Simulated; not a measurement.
**W, response to strain**

Take W in the bcc (W type) structure (space group Im-3m, No. 229; a = 3.1838 Å; relaxed with 0.1 eV smearing) as the base. Axes: x, y, z lie along the cube axes.

Strains are applied to the cell and any free atomic positions relax; under biaxial strain the out-of-plane vector relaxes too.

Level of theory: plane-wave PAW DFT at the PBE level (unnamed code 420 eV), spin-orbit coupling left out.

Notes on the quantities. pressure: mean of the normal stresses, compression positive; energy relative to the base: free energy F.

| variant | space group | pressure | energy relative to the base | shortest interatomic distance |
|---|---|---|---|---|
| base | Im-3m (No. 229) | 0.0 GPa | 0 meV/atom | 2.757 Å |
| biaxial strain −4.64 %, plane normal [001], relaxed out of plane | I4/mmm (No. 139) | (withheld) | (withheld) | (withheld) |
| biaxial strain −3.42 %, plane normal [001], relaxed out of plane | I4/mmm (No. 139) | 13.5 GPa | +68 meV/atom | 2.724 Å |
| biaxial strain −3.08 %, plane normal [001], relaxed out of plane | I4/mmm (No. 139) | 12.2 GPa | +55 meV/atom | 2.727 Å |
| biaxial strain +0.94 %, plane normal [001], relaxed out of plane | I4/mmm (No. 139) | -3.4 GPa | +4.8 meV/atom | 2.768 Å |
| biaxial strain +4.55 %, plane normal [001], relaxed out of plane | I4/mmm (No. 139) | -14.2 GPa | +105 meV/atom | 2.813 Å |
| uniaxial strain ε_yy = +2.84 % | I4/mmm (No. 139) | -7.9 GPa | +19 meV/atom | 2.784 Å |
| uniaxial strain ε_zz = +5.02 % | I4/mmm (No. 139) | -13.1 GPa | +58 meV/atom | 2.804 Å |
| uniaxial strain ε_zz = +5.38 % | I4/mmm (No. 139) | -13.8 GPa | +66 meV/atom | 2.808 Å |
| tensor shear ε_xz = +2.32 % | Fmmm (No. 69) | 0.5 GPa | +15 meV/atom | 2.715 Å |

### Question
Some entries are withheld; estimate them.

### Answer

- biaxial strain −4.64 %, plane normal [001], relaxed out of plane, pressure: 18.3 GPa
- biaxial strain −4.64 %, plane normal [001], relaxed out of plane, energy relative to the base: +127 meV/atom
- biaxial strain −4.64 %, plane normal [001], relaxed out of plane, shortest interatomic distance: 2.716 Å

Stability against distortions was not tested. All final runs are without spin polarisation.
